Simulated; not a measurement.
# Ce: pressure series

Take Ce in the fcc (Cu type) structure (space group Fm-3m, No. 225) as the base.

```xyz
1
Lattice="0.0000 2.3658 2.3658 2.3658 0.0000 2.3658 2.3658 2.3658 0.0000" Properties=species:S:1:pos:R:3 pbc="T T T"
Ce     0.0000     0.0000     0.0000
```

Cell and atoms are relaxed at each pressure.

Level of theory: PBE (PAW, no SOC), earlier PAW set.

```
P (GPa)  V (Å³/atom)
-------  -----------
-1.99         28.076
-0.99         27.216
0.30          26.282
0.70          26.026
1.50          25.551
3.00          24.774
5.00          23.898
7.50          22.987
10.00         22.216
```

A third-order Birch–Murnaghan fit to these points gives V₀ = 26.49 Å³/atom, B₀ = 39 GPa and B₀′ = 4.3. At pressure 10 GPa the volume is 83.9 % of V₀.

The 4f electrons are in the valence with no U and their state was not checked, so volumes and moments can be off. Load acts through the strain it causes; cell and atoms are relaxed under it. Stability against distortions was not tested. Competing high-pressure phases were not computed. Seeded moments were not kept for the base. All final runs are without spin polarisation.
